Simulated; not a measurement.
## KBr, response to strain

Start from KBr in the rock salt structure (space group Fm-3m, No. 225).

```yaml
crystal:
  lattice:
    - [0.00000, 3.35273, 3.35273]
    - [3.35273, 0.00000, 3.35273]
    - [3.35273, 3.35273, 0.00000]
  atoms:
    - { symbol: K, position: [0.00000, 0.00000, 0.00000] }
    - { symbol: Br, position: [0.50000, 0.50000, 0.50000] }
```

Cartesian axes are those of the cell as printed.

Strains are applied to the cell and any free atomic positions relax; under biaxial strain the out-of-plane vector relaxes too.

The values are results of PBE, no spin-orbit coupling, not measurements.

Notes on the quantities. energy relative to the base: free energy F.

```csv
variant,energy relative to the base,volume per atom,band gap,electron mass
base,0 meV/atom,37.69 Å³,4.31 eV,0.39 mₑ (at Γ)
"biaxial strain −3.00 %, plane normal [001], relaxed out of plane",+8.2 meV/atom,35.83 Å³,4.43 eV,"0.36 mₑ out of plane, 0.39 mₑ in plane (at Γ)"
"biaxial strain −2.50 %, plane normal [001], relaxed out of plane",+5.5 meV/atom,36.14 Å³,4.41 eV,"0.37 mₑ out of plane, 0.39 mₑ in plane (at Γ)"
"biaxial strain −1.00 %, plane normal [001], relaxed out of plane",+0.8 meV/atom,37.06 Å³,4.35 eV,0.38 mₑ (at Γ)
"biaxial strain −0.50 %, plane normal [001], relaxed out of plane",+0.2 meV/atom,37.37 Å³,4.33 eV,0.39 mₑ (at Γ)
"biaxial strain +0.50 %, plane normal [001], relaxed out of plane",+0.2 meV/atom,(withheld),(withheld),0.39 mₑ (at Γ)
"biaxial strain +1.00 %, plane normal [001], relaxed out of plane",+0.8 meV/atom,38.32 Å³,4.27 eV,0.39 mₑ (at Γ)
"biaxial strain +2.00 %, plane normal [001], relaxed out of plane",+2.9 meV/atom,38.95 Å³,4.23 eV,–
"biaxial strain +2.50 %, plane normal [001], relaxed out of plane",+4.4 meV/atom,39.27 Å³,4.21 eV,"0.41 mₑ out of plane, 0.39 mₑ in plane (at Γ)"
"biaxial strain +3.00 %, plane normal [001], relaxed out of plane",+6.2 meV/atom,39.60 Å³,4.19 eV,"0.42 mₑ out of plane, 0.39 mₑ in plane (at Γ)"
```

**Question.** What belongs in the blanks?

**Answer.** 
- biaxial strain +0.50 %, plane normal [001], relaxed out of plane, volume per atom: 38.00 Å³
- biaxial strain +0.50 %, plane normal [001], relaxed out of plane, band gap: 4.29 eV

Effective masses come from finite differences of ±0.01 Å⁻¹. Stability against distortions was not tested.
